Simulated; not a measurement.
The reference is PbTiO₃ in the cubic perovskite structure (space group Pm-3m, No. 221; a = 3.919 Å). Axes: x, y, z lie along the cube axes.

Level of theory: PBEsol (plane waves to 420 eV, PAW, no spin-orbit coupling).

Now apply this change: an isotropic linear strain of −2.62 %, atoms relaxed at fixed cell.

Task: Predict the stress tensor and what it implies for the stiffness.

Result: Stress of the strained cell less that of the base (GPa, compression positive):
```
  18.12    0.00    0.00
   0.00   18.12    0.00
   0.00    0.00   18.12
```

Then B = −ΔP/(ΔV/V₀) with ΔV/V₀ = -0.0766 gives secant stiffness values (nonlinear terms included at this strain): B ≈ 237 GPa.

As a check, the harmonic strain energy −½ V₀ Δσ:ε is 54 meV/atom; the computed energy rise is 49 meV/atom.

No phonon test of stability was made. All final runs are without spin polarisation. Many cubic perovskites are stable only at high temperature; tilts and polar distortions were not tested. This is not the structure that PbTiO3 has at room temperature and ambient pressure.

The program is a quantum-chemistry and plane-wave code.
